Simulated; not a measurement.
Consider HfO₂ in the fluorite structure (space group Fm-3m, No. 225; a = 5.001 Å). Axes: x, y, z lie along the cube axes.

All numbers come from LDA, no SOC.

Before the change:

The electron mass is 1.1 mₑ along k, 0.68 mₑ across (at X). The hole mass comes out as 0.28 mₑ along k, 3.0 mₑ across (at X). The pressure comes out as 0.00 GPa.

Now apply this change: tensile biaxial strain of 1.50 % in the plane normal to [001], as in epitaxy on a mismatched substrate; the out-of-plane cell vector and the atoms relax.

Q: What does the calculation give for the out-of-plane strain after the change?

A: The out-of-plane strain amounts to -0.57 %.

Q: Predict the new electron mass.

A: The electron mass goes from 1.1 mₑ along k, 0.68 mₑ across (at X) to 1.1 mₑ along k, 0.69 mₑ across (at X).

Q: What does the calculation give for the hole mass after the change?

A: The hole mass becomes 0.28 mₑ along k, 2.8 mₑ across (at X) (base: 0.28 mₑ along k, 3.0 mₑ across (at X)).

Q: How does this affect the energy relative to the base?

A: The energy increases by 9.6 meV/atom.

Q: Predict the new pressure.

A: The pressure (mean of the normal stresses, compression positive) goes from zero to -6.45 GPa.

With Hf present, leaving out spin-orbit coupling can change the band edges. The levels and masses belong to the bands next to the band gap. Effective masses come from finite differences of ±0.01 Å⁻¹. Along k means along the line from Γ to the band edge. Stability against distortions was not tested. This is not the structure that HfO2 has at room temperature and ambient pressure.
